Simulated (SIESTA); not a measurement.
SIESTA run on CdSe (R3m, 2 atoms in the cell): self-consistent single point.

Computed with LDA PW92, numerical atomic orbitals DZP, PseudoDojo LDA standard norm-conserving potentials (rewritten from UPF to PSML) in SIESTA.

The change in words: lattice scaled by 0.98; kgrid.MonkhorstPack: 6 6 6 → 7 7 7. Reference geometry:
```
CELL_PARAMETERS angstrom
      0.00000     3.04013     3.04013
      3.04013     0.00000     3.04013
      3.04013     3.04013     0.00000
ATOMIC_POSITIONS crystal
  Cd 0.00475 0.00475 0.00475
  Se 0.25000 0.25000 0.25000
```

Reference input (self-consistent single point, DFT, LDA PW92, numerical atomic orbitals DZP, PseudoDojo LDA standard norm-conserving potentials (rewritten from UPF to PSML)): XC.functional = LDA; XC.authors = PW92; potentials = PseudoDojo LDA standard; PAO.BasisSize = DZP; PAO.EnergyShift = 0.005 Ry; MeshCutoff = 400 Ry; kgrid.MonkhorstPack = 6 6 6; OccupationFunction = FD; ElectronicTemperature = 0.01 eV; MaxSCFIterations = 150; SCF.Mixer.Method = Pulay; SCF.Mixer.Weight = 0.25. This run's input differs from it in these lines:

```diff
@@ -12,5 +12,5 @@
 %block LatticeVectors
-     0.000000000    3.040125000    3.040125000
-     3.040125000    0.000000000    3.040125000
-     3.040125000    3.040125000    0.000000000
+     0.000000000    2.979323000    2.979323000
+     2.979323000    0.000000000    2.979323000
+     2.979323000    2.979323000    0.000000000
 %endblock LatticeVectors
@@ -18,4 +18,4 @@
 %block AtomicCoordinatesAndAtomicSpecies
-     0.028869027    0.028869027    0.028869027  1
-     1.520062500    1.520062500    1.520062500  2
+     0.028291651    0.028291651    0.028291651  1
+     1.489661500    1.489661500    1.489661500  2
 %endblock AtomicCoordinatesAndAtomicSpecies
@@ -28,5 +28,5 @@
 %block kgrid.MonkhorstPack
-    6   0   0  0.0
-    0   6   0  0.0
-    0   0   6  0.0
+    7   0   0  0.0
+    0   7   0  0.0
+    0   0   7  0.0
 %endblock kgrid.MonkhorstPack
```

Log, with long lists cut:

```
        iscf     Eharris(eV)        E_KS(eV)     FreeEng(eV)     dDmax    Ef(eV) dHmax(eV)
   scf:    1    -8057.577156    -8064.863970    -8064.863970  1.444834 -3.803069  9.777970
   scf:    2    -8067.581637    -8066.436670    -8066.436670  0.229093 -4.097850  3.774993
   scf:    3    -8066.799241    -8066.685371    -8066.685371  0.131332 -4.222895  0.459376
   scf:    4    -8066.676088    -8066.683023    -8066.683023  0.030901 -4.288138  0.546044
   scf:    5    -8066.689275    -8066.686454    -8066.686454  0.009448 -4.437097  0.271105
   scf:    6    -8066.686823    -8066.687338    -8066.687338  0.017015 -4.302263  0.133975
   scf:    7    -8066.687741    -8066.687627    -8066.687627  0.006162 -4.349826  0.008817
   scf:    8    -8066.687629    -8066.687628    -8066.687628  0.000192 -4.348275  0.004448
   scf:    9    -8066.687629    -8066.687628    -8066.687628  0.000177 -4.346887  0.000247
   scf:   10    -8066.687628    -8066.687628    -8066.687628  0.000008 -4.346824  0.000054
SCF Convergence by DM+H criterion
max |DM_out - DM_in|         :     0.0000084827
max |H_out - H_in|      (eV) :     0.0000536186
SCF cycle converged after 10 iterations

Using DM_out to compute the final energy and forces

siesta: E_KS(eV) =            -8066.6876

siesta: E_KS - E_eggbox =     -8066.6876

siesta: Atomic forces (eV/Ang):
     1   -0.213255   -0.213255   -0.213255
     2    0.213730    0.213730    0.213730
   Tot    0.000475    0.000475    0.000475
   Max    0.213730
   Res    0.213492    sqrt( Sum f_i^2 / 3N )
   Max    0.213730    constrained

Stress tensor Voigt[x,y,z,yz,xz,xy] (kbar):      -22.34      -22.34      -22.34       -8.97       -8.97       -8.97
(Free)E + p*V (eV/cell)    -8065.9503
Target enthalpy (eV/cell)    -8066.6876

siesta: Program's energy decomposition (eV):
siesta: FreeEng =     -8066.687628

   [... lines left out ...]
siesta:    -0.013941   -0.005600   -0.005600
siesta:    -0.005600   -0.013941   -0.005600
siesta:    -0.005600   -0.005600   -0.013941

siesta: Cell volume =         52.891120 Ang**3

siesta: Pressure (static):
siesta:                Solid            Molecule  Units
siesta:           0.00015184          0.00008760  Ry/Bohr**3
siesta:           0.01394140          0.00804266  eV/Ang**3
siesta:          22.33658306         12.88575830  kBar
```

The run converged in 10 iterations. Against the reference run the free energy rises by 1.1 meV/atom, the pressure goes from -1.55 to 2.23 GPa, the largest force goes from 0.306 to 0.370 eV/Å and the gap on the mesh goes from 0.584 to 0.767 eV.

The starting cell has typed, rounded lattice constants, without a prior relaxation at this level. Its lattice was rescaled by up to half a per cent. One atom was moved a little off its site on purpose. For this run, on top of that: lattice scaled by 0.98. Values carry the incompleteness of an atom-centred basis. Both meshes contain Γ, where zinc-blende CdSe has its direct gap, so the wider gap comes mainly from the compression. The small change in free energy can't be put down to the compression alone, since the change of k-mesh can shift the energy by a similar amount.
